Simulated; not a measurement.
# Yb, thickness series

Consider Yb in the fcc (Cu type) structure (space group Fm-3m, No. 225; a = 5.223 Å). Axes: x, y, z lie along the cube axes.

Free-standing slabs (1 atom(s) a layer) normal to [111] with 15 Å of vacuum; in-plane cell held at bulk.

Level of theory: PBE, no SOC, earlier PAW set.

Notes on the quantities. layer's space group: with vacuum; excess energy per area of both faces: slab less bulk energy over the cell's area: twice a surface energy; uncertain by up to 0.09 J/m².

```csv
variant,layer's space group,excess energy per area of both faces,thickness between the outermost nuclei,shortest interatomic distance
base,–,–,–,6.979 bohr
1 layer,P6/mmm (No. 191),–,–,6.979 bohr
2 layers,P-3m1 (No. 164),1.16 J/m²,2.87 Å,6.759 bohr
3 layers,P-3m1 (No. 164),1.19 J/m²,5.87 Å,6.853 bohr
4 layers,P-3m1 (No. 164),1.20 J/m²,8.87 Å,6.858 bohr
5 layers,P-3m1 (No. 164),1.2 J/m²,11.89 Å,6.869 bohr
6 layers,P-3m1 (No. 164),1.2 J/m²,14.91 Å,6.874 bohr
7 layers,P-3m1 (No. 164),1.2 J/m²,17.93 Å,6.877 bohr
```

The state of the 4f shell was not checked for lower solutions. Slab and bulk use different k-meshes, which limits the precision of the excess energy. Stability against distortions was not tested. Seeded moments were not kept for the base. All final runs are without spin polarisation.
